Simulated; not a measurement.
A 243-atom cell of P on the Si site (broken-bond start) in alpha quartz, charge −1, off equilibrium (a step of a relaxation). The numbers are results of PBE, PAW (plane waves to 420 eV), not measurements. Γ-point k-points, no spin polarisation. The relaxation began from the geometry relaxed at the charge before, with small random moves. Other starts of this defect can end lower.

```
243
Lattice="15.063 0.000 0.000 -7.532 13.045 0.000 0.000 0.000 16.529" Properties=species:S:1:pos:R:3 pbc="T T T"
P     -1.393     1.992     1.803
Si     2.425    -0.060     3.691
Si     1.152     2.229     0.018
O     -1.159     3.323     2.744
O      0.008     1.767     1.112
O      1.501     1.007     4.418
O      0.722     3.544     4.675
O      3.369     0.663     2.573
O      2.578     2.496     0.852
Si    -1.222     2.069     7.359
Si     2.400     0.007     9.171
Si     1.282     2.231     5.483
O     -1.063     3.220     8.497
O      0.208     1.794     6.630
O      1.454     1.103     9.903
O      0.842     3.656    10.325
O      3.303     0.701     8.019
O      2.700     2.590     6.203
Si    -1.208     2.085    12.843
Si     2.344     0.003    14.730
Si     1.322     2.272    11.027
O     -1.101     3.287    13.938
O      0.238     1.808    12.157
O      1.333     1.083    15.429
O      0.714     3.642    15.875
O      3.291     0.723    13.624
O      2.756     2.554    11.744
Si    -3.719     6.427     1.815
Si    -0.153     4.349     3.574
Si    -1.214     6.648    -0.011
O     -3.605     7.606     2.935
O     -2.278     6.162     1.122
O     -1.113     5.380     4.366
O     -1.671     7.947     4.752
O      0.835     5.066     2.568
O      0.231     6.911     0.691
Si    -3.701     6.419     7.356
Si    -0.110     4.335     9.192
Si    -1.206     6.568     5.489
O     -3.562     7.576     8.488
O     -2.275     6.140     6.629
O     -1.067     5.449     9.902
O     -1.661     7.993    10.333
O      0.825     5.026     8.051
O      0.243     6.830     6.180
Si    -3.717     6.442    12.840
Si    -0.151     4.357    14.696
Si    -1.181     6.609    11.036
O     -3.581     7.599    13.977
O     -2.272     6.146    12.161
O     -1.092     5.502    15.376
O     -1.693     8.032    15.823
O      0.869     5.044    13.623
O      0.255     6.861    11.751
Si    -6.225    10.733     1.833
Si    -2.632     8.674     3.667
Si    -3.720    10.972     0.001
O     -6.057    11.885     2.977
O     -4.794    10.452     1.118
O     -3.581     9.745     4.422
O     -4.141    12.304     4.808
O     -1.688     9.410     2.558
O     -2.290    11.248     0.724
Si    -6.202    10.751     7.368
Si    -2.602     8.684     9.190
Si    -3.682    10.931     5.541
O     -6.095    11.928     8.494
O     -4.753    10.492     6.683
O     -3.549     9.808     9.898
O     -4.160    12.360    10.276
O     -1.647     9.363     8.068
O     -2.234    11.203     6.218
Si    -6.200    10.774    12.851
Si    -2.635     8.718    14.684
Si    -3.678    10.992    11.004
O     -6.097    11.919    13.995
O     -4.763    10.539    12.136
O     -3.578     9.841    15.367
O     -4.234    12.365    15.869
O     -1.677     9.389    13.546
O     -2.251    11.262    11.724
Si     3.764     2.061     1.847
Si     7.480     0.006     3.672
Si     6.318     2.287     0.003
O      3.914     3.234     2.965
O      5.166     1.844     1.075
O      6.515     1.125     4.362
O      5.843     3.661     4.777
O      8.458     0.695     2.563
O      7.750     2.499     0.739
Si     3.790     2.082     7.313
Si     7.410    -0.010     9.194
Si     6.326     2.272     5.492
O      3.951     3.238     8.440
O      5.208     1.785     6.571
O      6.425     1.085     9.893
O      5.811     3.631    10.321
O      8.346     0.694     8.058
O      7.730     2.568     6.243
Si     3.809     2.072    12.883
Si     7.414     0.006    14.704
Si     6.300     2.244    11.028
O      3.970     3.249    14.007
O      5.245     1.765    12.170
O      6.443     1.109    15.412
O      5.896     3.672    15.809
O      8.357     0.694    13.575
O      7.749     2.512    11.709
Si     1.323     6.445     1.812
Si     4.878     4.346     3.665
Si     3.834     6.628    -0.008
O      1.506     7.646     2.903
O      2.737     6.132     1.095
O      3.933     5.455     4.374
O      3.343     7.997     4.806
O      5.820     5.027     2.523
O      5.248     6.920     0.722
Si     1.302     6.407     7.334
Si     4.888     4.335     9.179
Si     3.822     6.623     5.516
O      1.393     7.570     8.469
O      2.748     6.151     6.650
O      3.933     5.435     9.892
O      3.302     7.969    10.323
O      5.852     5.039     8.079
O      5.258     6.872     6.218
Si     1.335     6.412    12.882
Si     4.934     4.358    14.682
Si     3.817     6.608    11.029
O      1.448     7.615    13.979
O      2.768     6.135    12.180
O      3.983     5.469    15.391
O      3.343     8.020    15.823
O      5.861     5.044    13.539
O      5.274     6.882    11.699
Si    -1.189    10.778     1.838
Si     2.419     8.734     3.689
Si     1.321    10.986     0.013
O     -1.020    11.954     2.947
O      0.239    10.489     1.119
O      1.414     9.780     4.407
O      0.860    12.349     4.818
O      3.396     9.524     2.658
O      2.741    11.279     0.750
Si    -1.167    10.745     7.362
Si     2.348     8.672     9.197
Si     1.338    10.965     5.534
O     -1.074    11.920     8.491
O      0.289    10.514     6.682
O      1.418     9.797     9.915
O      0.830    12.353    10.311
O      3.302     9.363     8.068
O      2.808    11.204     6.196
Si    -1.184    10.783    12.862
Si     2.407     8.716    14.689
Si     1.323    10.979    11.032
O     -1.069    11.930    14.005
O      0.263    10.522    12.176
O      1.469     9.839    15.403
O      0.832    12.369    15.836
O      3.356     9.418    13.573
O      2.766    11.246    11.718
Si     8.882     2.094     1.843
Si    12.590     0.025     3.747
Si    11.403     2.396    -0.010
O      8.955     3.261     2.969
O     10.346     1.894     1.107
O     11.528     1.141     4.403
O     10.858     3.673     4.810
O     13.806     0.799     2.991
O     12.848     2.786     0.539
Si     8.822     2.072     7.341
Si    12.424    -0.010     9.183
Si    11.338     2.294     5.506
O      8.967     3.236     8.474
O     10.245     1.791     6.604
O     11.447     1.081     9.884
O     10.865     3.643    10.303
O     13.352     0.695     8.052
O     12.764     2.579     6.249
Si     8.823     2.071    12.853
Si    12.436     0.038    14.710
Si    11.340     2.260    11.018
O      8.915     3.268    13.949
O     10.271     1.807    12.161
O     11.525     1.156    15.397
O     10.808     3.712    15.769
O     13.396     0.712    13.580
O     12.787     2.519    11.704
Si     6.320     6.420     1.839
Si     9.919     4.366     3.678
Si     8.818     6.643    -0.014
O      6.455     7.560     3.007
O      7.754     6.159     1.126
O      8.963     5.482     4.389
O      8.354     8.017     4.832
O     10.861     5.059     2.537
O     10.267     6.875     0.671
Si     6.331     6.417     7.353
Si     9.927     4.343     9.186
Si     8.849     6.633     5.526
O      6.448     7.598     8.479
O      7.772     6.152     6.656
O      8.974     5.463     9.887
O      8.340     8.007    10.325
O     10.872     5.031     8.048
O     10.278     6.905     6.232
Si     6.351     6.427    12.833
Si     9.861     4.385    14.647
Si     8.849     6.634    11.009
O      6.471     7.602    13.957
O      7.799     6.153    12.151
O      8.909     5.492    15.356
O      8.338     8.036    15.832
O     10.806     5.073    13.517
O     10.296     6.941    11.690
Si     3.880    10.835     1.827
Si     7.399     8.687     3.684
Si     6.344    10.976    -0.025
O      4.175    12.108     2.849
O      5.259    10.434     1.058
O      6.447     9.805     4.388
O      5.733    12.293     4.989
O      8.333     9.356     2.535
O      7.771    11.236     0.716
Si     3.834    10.717     7.366
Si     7.399     8.704     9.185
Si     6.328    10.905     5.584
O      3.958    11.894     8.480
O      5.296    10.366     6.729
O      6.454     9.822     9.893
O      5.849    12.364    10.323
O      8.370     9.377     8.079
O      7.783    11.194     6.232
Si     3.834    10.803    12.866
Si     7.426     8.707    14.657
Si     6.342    10.983    11.028
O      3.946    11.972    13.987
O      5.279    10.522    12.167
O      6.490     9.858    15.328
O      5.871    12.382    15.827
O      8.401     9.374    13.524
O      7.784    11.254    11.715
```

Question: Which atoms (counted from 1) feel the largest forces, and how much energy is released by the end of this relaxation?

Answer: 
```tsv
atom	Fx	Fy	Fz	size (eV/Å)
P1	-3.03	-0.71	0.80	3.21
O171	0.54	2.07	-1.55	2.64
O220	-1.05	-1.82	-1.43	2.54
O170	1.22	-1.25	1.72	2.45
Si164	0.28	2.29	0.57	2.38
Si29	-1.30	-1.91	0.16	2.31
```
Relaxation lowers the energy by 1.78 eV.
